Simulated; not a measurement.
Li on the 1x1 (100) surface of monoclinic HfO2 (cut with top plane 2 O), one in a 1x1 cell, started at the site 'over Hf at depth 1.0 Å'

Host crystal: monoclinic HfO2, with a band gap (PBE, scalar-relativistic without spin-orbit coupling).

Calculation: PBE (plane waves to 420 eV, PAW).

Set-up: 25 atoms, 9.3 Å thick at the start under the adsorbate (thin: gaps and levels are the slab's own); mesh 4x4x1; 0.01 eV smearing; dipole correction on; 12 atoms held, the rest relaxed; no symmetry held; spin-polarised, ending with about 1.0 μB a cell; orders that need a larger cell were not tried, no spin-orbit, no U, no dispersion correction. At the end Li is bonded to 2 O; the nearest Hf, at 2.85 Å, is a neighbour and not a bond. In PBE it is, or lies within 0.03 eV of, the lowest of the starts that converged.

```yaml
adsorption energy against an atom of bcc Li: -0.60 eV
gap_of_the_slab_on_its_k_mesh: 0.23 eV
highest_filled_level_below_the_top_vacuum_level: 2.63 eV
change_of_the_step_from_the_bottom_to_the_top_vacuum_level_against_the_clean_slab: -1.48 eV
energy_released_by_relaxation: 1.41 eV
height of the binding atom over the mean of the host atoms within 0.3 Å of the top one: 0.835 Å
magnetic_moment_of_the_cell: 1.00 μB
nearest_host_atoms_of_the_binding_atom: O at 1.85 Å, O at 1.87 Å, Hf at 2.85 Å
largest_move_of_a_host_atom: 0.58 Å
caution: the clean host was not checked against rearrangement in a larger or rattled cell
note: in the relaxation the adsorbate left its starting site by 2.1 Å
cost: very roughly 60 core-minutes
```

A negative adsorption energy means that the adsorbate is more stable on the surface than in its reference.
